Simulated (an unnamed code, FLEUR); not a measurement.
An unnamed-code input for a self-consistent single point of ZrMnF6 (Fm-3m, 8 atoms in the cell) (DFT, LDA (PW92), plane waves, PAW files made with PBE):

Unnamed-code input:
```yaml
# ZrMnF6
crystal:
  lattice:
    - [0.00000000, 4.13559400, 4.13559400]
    - [4.13559400, 0.00000000, 4.13559400]
    - [4.13559400, 4.13559400, 0.00000000]
  atoms:
    - { symbol: Zr, position: [0.50000000, 0.50000000, 0.50000000] }
    - { symbol: Mn, position: [0.00000000, 0.00000000, 0.00000000], spin: 4.0 }
    - { symbol: F, position: [0.74500000, 0.25500000, 0.25500000] }
    - { symbol: F, position: [0.25500000, 0.74500000, 0.74500000] }
    - { symbol: F, position: [0.25500000, 0.74500000, 0.25500000] }
    - { symbol: F, position: [0.74500000, 0.25500000, 0.74500000] }
    - { symbol: F, position: [0.25500000, 0.25500000, 0.74500000] }
    - { symbol: F, position: [0.74500000, 0.74500000, 0.25500000] }
basis:
  ecutwfc: 420.0 eV
kpoints:
  mp_grid:
    grid: [4, 4, 4]
hamiltonian:
  xc: lda
  pseudopotentials:
    paw: { folder: ./paw }
    kind: paw
magnetization:
  spin_polarized: true
scf:
  occupations:
    method: fermi_dirac
    width: 0.02 eV
output:
  forces: true
  eigenvalues: true
  stress: true
```

### Question
Translate this input to FLEUR.

### Answer
One input that does it (others would too):

Input of the input generator:

```
scf ZrMnF6
&input film=f /
-0.0000000000 7.8151400226 7.8151400226
7.8151400226 -0.0000000000 7.8151400226
7.8151400226 7.8151400226 0.0000000000
1.0
1.0 1.0 1.0

8
40 0.5000000000 0.5000000000 0.5000000000 : 0.00
25 -0.0000000000 0.0000000000 -0.0000000000 : 4.00
9 0.7450000000 0.2550000000 0.2550000000 : 0.00
9 0.2550000000 0.7450000000 0.7450000000 : 0.00
9 0.2550000000 0.7450000000 0.2550000000 : 0.00
9 0.7450000000 0.2550000000 0.7450000000 : 0.00
9 0.2550000000 0.2550000000 0.7450000000 : 0.00
9 0.7450000000 0.7450000000 0.2550000000 : 0.00

&comp jspins=2 /
&exco xctyp='pz' /
&kpt div1=4 div2=4 div3=4 gamma=t /
&end /
```

```xml
<?xml version="1.0" encoding="UTF-8" standalone="no"?>
<fleurInput fleurInputVersion="0.39">
   <comment>
      scf ZrMnF6                                                                                          
   </comment>
   <calculationSetup>
      <cutoffs Kmax="4.6" Gmax="16.1" GmaxXC="16.1" numbands="0"/>
      <scfLoop itmax="100" minDistance="0.00001" maxIterBroyd="25" imix="Anderson" alpha="0.05" precondParam="0.0" spinf="2.0"/>
      <coreElectrons ctail="T" frcor="F" kcrel="0" coretail_lmax="0"/>
      <xcFunctional name="pz" relativisticCorrections="F"/>
      <magnetism jspins="2"/>
      <soc l_soc="F" theta="0.0" phi="0.0" spav="F"/>
      <expertModes spex="0" secvar="F"/>
      <geometryOptimization l_f="T" forcealpha="1.0" forcemix="BFGS" epsdisp="0.00001" epsforce="0.00001"/>
      <ldaU l_linMix="F" mixParam="0.05" spinf="1.0"/>
   </calculationSetup>
   <cell>
      <bzIntegration valenceElectrons="69.0" mode="hist" fermiSmearingEnergy="0.00073499">
         <kPointListSelection listName="default-1"/>
         <!-- k-points included here -->
         <xi:include xmlns:xi="http://www.w3.org/2001/XInclude" href="kpts.xml"> </xi:include>
      </bzIntegration>
      <!-- symmetry operations included here -->
      <xi:include xmlns:xi="http://www.w3.org/2001/XInclude" href="sym.xml"> </xi:include>
      <bulkLattice scale="1.0">
         <bravaisMatrix>
            <row-1>    0.0000000000000000     7.8151400225999996     7.8151400225999996</row-1>
            <row-2>    7.8151400225999996     0.0000000000000000     7.8151400225999996</row-2>
            <row-3>    7.8151400225999996     7.8151400225999996     0.0000000000000000</row-3>
         </bravaisMatrix>
      </bulkLattice>
   </cell>
   <atomSpecies>
      <species name="Zirconium (Zr)" element="Zr" atomicNumber="40">
         <mtSphere radius="2.29" gridPoints="791" logIncrement="0.016"/>
         <atomicCutoffs lmax="8" lnonsphr="6"/>
         <electronConfig flipSpins="F">
            <coreConfig>(1s1/2) (2s1/2) (2p1/2) (2p3/2) (3s1/2) (3p1/2) (3p3/2) (3d3/2) (3d5/2)</coreConfig>
            <valenceConfig>(4s1/2) (4p1/2) (4p3/2) (5s1/2) (4d3/2) (4d5/2)</valenceConfig>
            <stateOccupation state="(4d3/2)" spinUp="0.4" spinDown="0.4"/>
            <stateOccupation state="(4d5/2)" spinUp="0.6" spinDown="0.6"/>
         </electronConfig>
         <energyParameters s="5" p="5" d="4" f="4"/>
         <lo type="SCLO" l="0" n="4" eDeriv="0"/>
         <lo type="SCLO" l="1" n="4" eDeriv="0"/>
      </species>
      <species name="Manganese 4.000" element="Mn" atomicNumber="25">
         <mtSphere radius="2.43" gridPoints="839" logIncrement="0.015"/>
         <atomicCutoffs lmax="10" lnonsphr="8"/>
         <electronConfig flipSpins="F">
            <coreConfig>(1s1/2) (2s1/2) (2p1/2) (2p3/2)</coreConfig>
            <valenceConfig>(3s1/2) (3p1/2) (3p3/2) (4s1/2) (3d3/2) (3d5/2)</valenceConfig>
            <stateOccupation state="(3d3/2)" spinUp="1.5" spinDown="0.5"/>
            <stateOccupation state="(3d5/2)" spinUp="3.0" spinDown="0.0"/>
         </electronConfig>
         <energyParameters s="4" p="4" d="3" f="4"/>
         <lo type="SCLO" l="0" n="3" eDeriv="0"/>
         <lo type="SCLO" l="1" n="3" eDeriv="0"/>
      </species>
      <species name="Fluorine (F)" element="F" atomicNumber="9">
         <mtSphere radius="1.29" gridPoints="447" logIncrement="0.024"/>
         <atomicCutoffs lmax="6" lnonsphr="4"/>
         <electronConfig flipSpins="F">
            <coreConfig>(1s1/2)</coreConfig>
            <valenceConfig>(2s1/2) (2p1/2) (2p3/2)</valenceConfig>
            <stateOccupation state="(2p1/2)" spinUp="0.8333333333" spinDown="0.8333333333"/>
            <stateOccupation state="(2p3/2)" spinUp="1.666666667" spinDown="1.666666667"/>
         </electronConfig>
         <energyParameters s="2" p="2" d="3" f="4"/>
      </species>
   </atomSpecies>
   <atomGroups>
      <atomGroup species="Zirconium (Zr)">
         <relPos label="                   1">1.000/2.000 1.000/2.000 1.000/2.000</relPos>
         <force calculate="T" relaxXYZ="TTT"/>
      </atomGroup>
      <atomGroup species="Manganese 4.000">
         <relPos label="                   2">.0000000000 .0000000000 .0000000000</relPos>
         <force calculate="T" relaxXYZ="TTT"/>
      </atomGroup>
      <atomGroup species="Fluorine (F)">
         <relPos label="                   3">-.2550000000 .2550000000 .2550000000</relPos>
         <relPos label="                   4">.2550000000 -.2550000000 -.2550000000</relPos>
         <relPos label="                   5">.2550000000 -.2550000000 .2550000000</relPos>
         <relPos label="                   6">-.2550000000 .2550000000 -.2550000000</relPos>
         <relPos label="                   7">.2550000000 .2550000000 -.2550000000</relPos>
         <relPos label="                   8">-.2550000000 -.2550000000 .2550000000</relPos>
         <force calculate="T" relaxXYZ="TTT"/>
      </atomGroup>
   </atomGroups>
   <output dos="F" band="F" slice="F">
      <checks vchk="F" cdinf="F"/>
      <bandDOS minEnergy="-.5*Htr" maxEnergy="0.5*Htr" sigma="0.015" storeEVData="T"/>
      <vacuumDOS vacdos="F" integ="F" star="F" nstars="0" locx1="0.0" locy1="0.0" locx2="0.0" locy2="0.0" nstm="0" tworkf="0.0"/>
      <unfoldingBand unfoldBand="F" supercellX="1" supercellY="1" supercellZ="1"/>
      <plotting iplot="0" polar="F">
         <plot TwoD="T" vec1="  1.0  0.0  0.0" vec2="  0.0  1.0  0.0" vec3="  0.0  0.0  1.0" zero="  0.0  0.0  0.0" file="plot"/>
      </plotting>
      <chargeDensitySlicing numkpt="0" minEigenval="0.0" maxEigenval="0.0" nnne="0" pallst="F"/>
      <specialOutput eonly="F"/>
      <magneticCircularDichroism mcd="F" energyLo="-10.0" energyUp="0.0"/>
   </output>
  <!-- We include the file relax.xml here to enable relaxations (see documentation) -->
  <xi:include xmlns:xi="http://www.w3.org/2001/XInclude" href="relax.xml"> <xi:fallback/> </xi:include>
</fleurInput>
```

The stress asked for in the unnamed-code input is not carried over: this FLEUR input gives energy and forces only. The forces come from `l_f="T"`, which also generates displacements for a next relaxation step; for a single point, leave these unused. Basis settings and potentials, where a program has them, do not carry over. This input uses DFT, LDA (Perdew-Zunger), all-electron FLAPW (FLEUR), scalar-relativistic valence. LDA parametrisations can differ slightly between programs.

The starting cell comes from a database of computed structures (which also holds hypothetical and non-ambient phases and stackings), without a prior relaxation at this level. Its lattice was rescaled by a random factor within 2.5 % of one.
